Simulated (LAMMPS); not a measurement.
Molecular dynamics of a free wire of C (diamond structure), 20 Å across, axis along the third conventional axis, 1544 atoms, heated at 6.0e+12 K/s.

All values are model results, not measurements: classical MD, pair style tersoff, file SiCGe.tersoff (SiCGe.tersoff-Si(D)-C) (LAMMPS).

| Property | Value |
|---|---|
| first temperature step at which 5 % of the atoms have moved over 2 Å | 4560 K |
| energy above the crystal at 0 K | 0.394 eV/atom |
| cost | very roughly 100 core-minutes |

Potential: file SiCGe.tersoff of the LAMMPS distribution; its header cites Tersoff, Phys Rev B, 39, 5566 (1989).

Caution: at ambient pressure real C sublimes or decomposes before or as it melts, so this liquid is the model's. Caution: in nature this polymorph isn't the stable one over the whole range of temperature at this pressure, and short runs keep a crystal in its starting form.

| T (K) | share of atoms, solid-like share | share of atoms, share moved over 2 Å |
|---|---|---|
| 1200 | 0.825 | 0.000 |
| 1320 | 0.819 | 0.000 |
| 1440 | 0.819 | 0.000 |
| 1680 | 0.782 | 0.000 |
| 1800 | 0.753 | 0.000 |
| 1920 | 0.727 | 0.000 |
| 2040 | 0.680 | 0.000 |
| 2160 | 0.637 | 0.000 |
| 2400 | 0.542 | 0.000 |
| 2520 | 0.496 | 0.000 |
| 2640 | 0.452 | 0.000 |
| 2760 | 0.431 | 0.001 |
| 2880 | 0.378 | 0.001 |
| 3120 | 0.256 | 0.000 |
| 3240 | 0.253 | 0.000 |
| 3360 | 0.232 | 0.002 |
| 3480 | 0.200 | 0.003 |
| 3720 | 0.207 | 0.001 |
| 3840 | 0.187 | 0.001 |
| 3960 | 0.185 | 0.010 |
| 4080 | 0.171 | 0.008 |
| 4200 | 0.166 | 0.017 |
| 4440 | 0.131 | 0.032 |
| 4560 | 0.130 | 0.057 |
| 4680 | 0.114 | 0.080 |
| 4800 | 0.110 | 0.099 |
| 4920 | 0.089 | 0.190 |
| 5160 | 0.082 | 0.406 |
| 5280 | 0.066 | 0.631 |
| 5400 | 0.055 | 0.696 |

```csv
T (K),potential energy (eV/atom)
1200,-6.8158
1320,-6.7986
1440,-6.7834
1560,-6.7639
1680,-6.7482
1800,-6.7315
1920,-6.7138
2040,-6.6988
2160,-6.6853
2280,-6.6683
2400,-6.6491
2520,-6.6387
2640,-6.6193
2760,-6.6077
2880,-6.6017
3000,-6.5805
3120,-6.5688
3240,-6.5689
3360,-6.5487
3480,-6.5381
3600,-6.5250
3720,-6.5056
3840,-6.4890
3960,-6.4648
4080,-6.4334
4200,-6.4027
4320,-6.3798
4440,-6.3457
4560,-6.3190
4680,-6.2877
4800,-6.2448
4920,-6.1674
5040,-6.1314
5160,-6.0761
5280,-6.0299
5400,-5.9607
```
